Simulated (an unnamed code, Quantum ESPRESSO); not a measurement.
## One structure in several programs: SnTe (Fm-3m, 2 atoms in the cell)

Zone-centre phonon calculation without LO–TO splitting: the three optical modes are degenerate, and the frequency given is the transverse optical one. The longitudinal mode of the real crystal lies higher.

```xyz
2
Lattice="0.0000 3.0936 3.0936 3.0936 0.0000 3.0936 3.0936 3.0936 0.0000" Properties=species:S:1:pos:R:3 pbc="T T T"
Sn     0.0000     0.0000     0.0000
Te     3.0936     3.0936     3.0936
```

Shared settings, as the unnamed code writes them: kpoints.mp_grid.grid = 5 5 5; scf.occupations.method = fermi_dirac; scf.occupations.width = 0.01 eV. Potentials and cutoffs stand in the table.

| code | model | highest zone-centre frequency (cm⁻¹) | cutoff |
|---|---|---|---|
| Quantum ESPRESSO | PBE, SSSP 1.1.2 precision (PBE) pseudopotentials | 41 | 50 Ry |
| unnamed code | PBE, default PAW files | 42 | 420 eV |

On the unnamed code's run: spin-orbit coupling is off.

The spread over the programs that give each value: highest zone-centre frequency within 1.0 cm⁻¹.

This mesh misses zone-boundary points where a band edge of such crystals can lie, so no gaps are given. The soft optical mode can also depend strongly on the mesh, so the frequencies compare the programs at this mesh and aren't converged values for SnTe.

The starting cell has typed, rounded lattice constants, without a prior relaxation at this level. Its lattice was rescaled by a random factor within 2.5 % of one.

Keys are those of the unnamed code.
